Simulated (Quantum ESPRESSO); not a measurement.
Input and output of a self-consistent single point for Hf₂P₂O₉ (C2/m, 26 atoms in the cell) (Quantum ESPRESSO)

Method of the run: PBEsol, GBRV 1.5 ultrasoft (PBESOL) pseudopotentials (plane waves; Quantum ESPRESSO).

The input file:

```fortran
&CONTROL
    calculation = 'scf',
    outdir = './tmp/',
    pseudo_dir = './',
    tprnfor = .true.,
    tstress = .true.,
/
&SYSTEM
    ibrav = 0,
    nat = 26,
    ntyp = 3,
    ecutwfc = 40,
    ecutrho = 320,
    occupations = 'fixed',
    nbnd = 90,
/
&ELECTRONS
    conv_thr = 1.0d-9,
/
ATOMIC_SPECIES
Hf   178.4900  hf_pbesol_v1.uspp.F.UPF
P     30.9738  p_pbesol_v1.5.uspp.F.UPF
O     15.9990  o_pbesol_v1.2.uspp.F.UPF
ATOMIC_POSITIONS {angstrom}
Hf    5.0864113757    0.0000000000    4.7486096018
Hf    1.8746296243    0.0000000000    2.7278673982
Hf   12.1911603041    0.0000000000    0.7230500907
Hf   -5.2301193041    0.0000000000    6.7534269093
P     2.4933406708    0.0000000000    6.2566897775
P     4.4677003292    0.0000000000    1.2197872225
P    -1.3033469914    0.0000000000    4.0625680723
P     8.2643879914    0.0000000000    3.4139089277
O     2.8002131696    0.0000000000    4.7341800012
O     4.1608278304    0.0000000000    2.7422969988
O     0.2270240927    0.0000000000    3.9287391340
O     6.7340169073    0.0000000000    3.5477378660
O     3.9643144036    0.0000000000    6.7648659191
O     2.9967265964    0.0000000000    0.7116110809
O     1.9148364563    2.0336147049    2.6697004072
O     5.0462045437   -2.0336147049    4.8067765928
O     5.0462045437    2.0336147049    4.8067765928
O     1.9148364563   -2.0336147049    2.6697004072
O     5.1818243811   -1.2446869764    0.7695537776
O     1.7792166189    1.2446869764    6.7069232224
O     1.7792166189   -1.2446869764    6.7069232224
O     5.1818243811    1.2446869764    0.7695537776
O     0.5158559247    0.0000000000    1.1728349470
O     6.4451850753    0.0000000000    6.3036420530
O    -1.9302027373    0.0000000000    2.6652145210
O     8.8912437373    0.0000000000    4.8112624790
K_POINTS {automatic}
3 3 2  0 0 0
CELL_PARAMETERS {bohr}
  12.8659168606    -6.2041503911     0.0000000000
  12.8659168606     6.2041503911     0.0000000000
 -12.5773726889     0.0000000000    14.1284939071
```

Output (repeated stretches shortened):

```
     Message from routine setup:
     using ibrav=0 with symmetry is DISCOURAGED, use correct ibrav instead
     G-vector sticks info
     --------------------
     sticks:   dense  smooth     PW     G-vecs:    dense   smooth      PW
     Sum        4067    2023    579               218085    77031   11631

     bravais-lattice index     =            0
     lattice parameter (alat)  =      14.2837  a.u.
     unit-cell volume          =    2255.5316 (a.u.)^3
     number of atoms/cell      =           26
     number of atomic types    =            3
     number of electrons       =       176.00
     number of Kohn-Sham states=           90
     kinetic-energy cutoff     =      40.0000  Ry
     charge density cutoff     =     320.0000  Ry
     scf convergence threshold =      1.0E-09
     mixing beta               =       0.7000
     number of iterations used =            8  plain     mixing
     Exchange-correlation= SLA  PW   PSX  PSC
                           (   1   4  10   8   0   0   0)

     crystal axes: (cart. coord. in units of alat)
               a(1) = (   0.900743  -0.434353   0.000000 )
               a(2) = (   0.900743   0.434353   0.000000 )
               a(3) = (  -0.880542   0.000000   0.989136 )

     reciprocal axes: (cart. coord. in units 2 pi/alat)
               b(1) = (  0.555097 -1.151138  0.494155 )
               b(2) = (  0.555097  1.151138  0.494155 )
               b(3) = ( -0.000000  0.000000  1.010983 )

     ./hf_pbesol_v1.uspp.F.UPF
     Pseudo is Ultrasoft + core correction, Zval = 12.0
     Using radial grid of  921 points,  8 beta functions with:
     Q(r) pseudized with  6 coefficients,  rinner =    1.200   1.200   1.200
                                                       1.200   1.200   1.200
                                                       1.200

     ./p_pbesol_v1.5.uspp.F.UPF
     Pseudo is Ultrasoft + core correction, Zval =  5.0
   [... lines left out ...]
        24        O      tau(  24) = (   0.8526963   0.0000000   0.8339702  )
        25        O      tau(  25) = (  -0.2553653   0.0000000   0.3526072  )
        26        O      tau(  26) = (   1.1763092   0.0000000   0.6365288  )

     number of k points=     8
                       cart. coord. in units 2pi/alat
        k(    1) = (   0.0000000   0.0000000   0.0000000), wk =   0.1111111
        k(    2) = (   0.0000000   0.0000000  -0.5054917), wk =   0.1111111
        k(    3) = (   0.1850324   0.3837128   0.1647183), wk =   0.4444444
        k(    4) = (   0.1850324   0.3837128  -0.3407733), wk =   0.4444444
        k(    5) = (   0.3700649   0.0000000   0.3294367), wk =   0.2222222
        k(    6) = (   0.3700649   0.0000000  -0.1760550), wk =   0.2222222
        k(    7) = (  -0.0000000  -0.7674257  -0.0000000), wk =   0.2222222
        k(    8) = (  -0.0000000  -0.7674257  -0.5054917), wk =   0.2222222

     Dense  grid:   218085 G-vectors     FFT dimensions: (  81,  81, 108)

     Smooth grid:    77031 G-vectors     FFT dimensions: (  60,  60,  80)

     Initial potential from superposition of free atoms

     starting charge     167.9993, renormalised to     176.0000

     negative rho (up, down):  4.526E-01 0.000E+00
     Self-consistent Calculation

     iteration #  1     ecut=    40.00 Ry     beta= 0.70
     Davidson diagonalization with overlap
     ethr =  1.00E-02,  avg # of iterations =  2.0

     negative rho (up, down):  4.475E-01 0.000E+00

     total energy              =   -1276.92817858 Ry
     estimated scf accuracy    <       5.41258318 Ry

     iteration #  2     ecut=    40.00 Ry     beta= 0.70
     Davidson diagonalization with overlap
     ethr =  3.08E-03,  avg # of iterations =  5.9

     negative rho (up, down):  4.515E-01 0.000E+00

     total energy              =   -1277.42237512 Ry
     estimated scf accuracy    <       6.93633855 Ry

     iteration #  3     ecut=    40.00 Ry     beta= 0.70
     Davidson diagonalization with overlap
     ethr =  3.08E-03,  avg # of iterations =  3.6

     negative rho (up, down):  4.558E-01 0.000E+00

     total energy              =   -1279.05171049 Ry
     estimated scf accuracy    <       0.78156928 Ry

   [... 8 blocks of this kind left out ...]

     iteration # 12     ecut=    40.00 Ry     beta= 0.70
     Davidson diagonalization with overlap
     ethr =  2.31E-11,  avg # of iterations =  6.0

     negative rho (up, down):  4.630E-01 0.000E+00

     total energy              =   -1279.17570260 Ry
     estimated scf accuracy    <       0.00000003 Ry

     iteration # 13     ecut=    40.00 Ry     beta= 0.70
     Davidson diagonalization with overlap
     ethr =  1.55E-11,  avg # of iterations =  3.4

     negative rho (up, down):  4.630E-01 0.000E+00
     End of self-consistent calculation

          k = 0.0000 0.0000 0.0000 (  9657 PWs)   bands (ev):

   -55.2053 -55.2042 -54.9966 -54.9849 -24.1098 -24.0549 -24.0232 -24.0020
   -23.9990 -23.9544 -23.9355 -23.8545 -23.8330 -23.7766 -23.7646 -23.7108
   -15.5012 -15.3363 -14.8450 -14.7414 -13.0174 -12.9964 -12.6825 -12.5661
   -12.4236 -12.4161 -12.2691 -12.2054 -12.1284 -12.0583 -11.9741 -11.9701
   -10.9309 -10.7749  -3.3985  -2.8944  -2.6889  -2.6625  -1.3202  -1.2822
    -0.8180  -0.6423  -0.3341  -0.1980  -0.1679  -0.0697   0.0025   0.0070
     0.5390   0.7071   0.8867   1.4769   1.5630   1.5707   1.6316   1.7886
     1.8441   2.1511   2.3884   2.4103   2.4475   2.5888   2.6291   2.7242
     2.7748   3.0054   3.1929   3.2409   3.2893   3.2979   3.3745   3.5071
     3.5295   3.6000   3.8169   3.8282   3.9310   4.0794   4.1020   4.2831
     4.3253   4.4138   4.5403   4.7278   4.7621   5.0319   5.1441   5.1819
    10.6005  10.7697

          k = 0.0000 0.0000-0.5055 (  9624 PWs)   bands (ev):

   -55.2053 -55.2042 -54.9966 -54.9849 -24.0978 -24.0483 -24.0369 -24.0026
   -24.0018 -23.9992 -23.8672 -23.8544 -23.8330 -23.8008 -23.7648 -23.7114
   -15.4172 -15.4070 -14.8528 -14.7405 -13.0680 -12.9241 -12.6802 -12.6389
   -12.4243 -12.4163 -12.2789 -12.1949 -12.1242 -12.0731 -11.9730 -11.9698
   -10.8857 -10.7484  -3.3024  -3.0514  -2.7196  -2.6450  -1.4774  -1.0596
    -1.0497  -0.5152  -0.3427  -0.3054  -0.1795  -0.1777  -0.0860   0.2164
     0.4768   0.5542   1.2285   1.2895   1.5239   1.6898   1.8571   1.9440
     2.1268   2.1745   2.3804   2.4155   2.4226   2.6576   2.8366   2.9158
     2.9513   2.9796   3.0258   3.1625   3.1943   3.3790   3.3860   3.4975
     3.5152   3.5405   3.7358   3.7859   3.8158   3.8993   4.0134   4.1290
     4.1830   4.3140   4.5834   4.6130   4.7807   4.9900   5.1350   5.1623
    10.6519  10.8152

   [... 6 blocks of this kind left out ...]

     highest occupied, lowest unoccupied level (ev):     5.2321   10.2480

!    total energy              =   -1279.17570261 Ry
     estimated scf accuracy    <          7.2E-10 Ry

     The total energy is the sum of the following terms:
   [... lines left out ...]

     negative rho (up, down):  4.630E-01 0.000E+00

     Forces acting on atoms (cartesian axes, Ry/au):

     atom    1 type  1   force =    -0.00375677    0.00000000    0.00009165
     atom    2 type  1   force =     0.00375677    0.00000000   -0.00009165
     atom    3 type  1   force =    -0.00095019   -0.00000000   -0.00068566
     atom    4 type  1   force =     0.00095019    0.00000000    0.00068566
     atom    5 type  2   force =     0.00378194    0.00000000   -0.00481099
     atom    6 type  2   force =    -0.00378194    0.00000000    0.00481099
   [... 15 lines left out ...]
     atom   22 type  3   force =     0.01290587    0.01994787   -0.00873339
     atom   23 type  3   force =     0.00011147    0.00000000    0.00051393
     atom   24 type  3   force =    -0.00011147    0.00000000   -0.00051393
     atom   25 type  3   force =    -0.01074333    0.00000000   -0.02067811
     atom   26 type  3   force =     0.01074333    0.00000000    0.02067811

     Total force =     0.094453     Total SCF correction =     0.000074

     negative rho (up, down):  4.630E-01 0.000E+00
          total   stress  (Ry/bohr**3)                   (kbar)     P=       28.98
   0.00018841   0.00000000  -0.00000055           27.72        0.00       -0.08
   0.00000000   0.00021738   0.00000000            0.00       31.98        0.00
  -0.00000055  -0.00000000   0.00018522           -0.08       -0.00       27.25

   JOB DONE.
```

The run converged in 13 iterations.

The starting cell comes from a database of computed structures (which also holds hypothetical and non-ambient phases and stackings), without a prior relaxation at this level. Spin-orbit coupling is off.

Cost on one core of a shared machine: roughly 10 min.
